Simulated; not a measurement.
Results of PBE0 (plane waves, PAW) for zinc-blende ZnO (metastable phase).

Run with plane-wave cutoff 460 eV, 8×8×8 k mesh, Fermi–Dirac smearing 0.01 eV, scalar-relativistic PAW data made under PBE.

The direct gap at Γ against volume; x = 100 ln(V/11.891 Å³). One gap is withheld.

| V (Å³/atom) | x | gap (eV) |
|---|---|---|
| 11.296 | -5.13 | ? |
| 11.594 | -2.53 | 3.125 |
| 11.891 | 0.00 | 3.067 |
| 12.061 | 1.42 | 3.034 |
| 12.485 | 4.87 | 2.951 |

Question: Fit a straight line to the rows shown, give the volume deformation potential and predict the withheld gap.

Answer: Means of the 4 rows: x̄ = 0.940, ȳ = 3.0442 eV. Σ(x − x̄)(y − ȳ) = -0.6730 and Σ(x − x̄)² = 28.600, so the slope is -0.0235 eV per unit of x, and dE_g/d ln V = -2.4 eV. At x = -5.13: 3.0442 + (-0.0235) × (-5.13 − (0.940)) = 3.187 eV. The run gives 3.184 eV, 0.003 eV below the line.

Measured, for comparison: band gap 3.27 eV (temperature not stated, not corrected to a static lattice, thin film (phase not grown in bulk); the source names no primary; as tabulated in Aras and Kılıç (2014), arXiv:1312.4272).

Note: each row is a single point at fixed volume, with the atoms on their ideal zinc-blende sites.

The program is an electronic-structure code.
